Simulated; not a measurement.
**Response to strain in KBr**

Take KBr in the rock salt structure (space group Fm-3m, No. 225; a = 6.549 Å) as the base. Axes: x, y, z lie along the cube axes.

Strains are applied to the cell and any free atomic positions relax; under biaxial strain the out-of-plane vector relaxes too.

Computed with PBEsol (plane waves to 420 eV, PAW, no spin-orbit coupling).

```tsv
biaxial strain, plane normal [001], relaxed out of plane (%)	out-of-plane strain (%)
0	0.00
0.5	-0.10
1	-0.24
1.5	-0.37
2	-0.50
2.5	?
3	-0.76
```

Question: Fit ε⊥ = −νε + γε² (strains in %) to the rows shown and predict the withheld row.

Answer: Least squares on the printed values gives ν = 0.23 and γ = -0.007 (largest residual 0.02 %); this predicts -0.63 %, and the run gives -0.63 %, in agreement. The fitted curvature is not a property of KBr, though: from 1 % on, the out-of-plane strain falls evenly by 0.13 % per 0.5 % step. The unstrained cell kept a residual pressure of about 0.01 GPa, which offsets the zero of the out-of-plane strain by a few hundredths of a percent. Forcing the fit through that zero makes ν too small and gives a false γ.

Stability against distortions was not tested.

The program is an electronic-structure code.
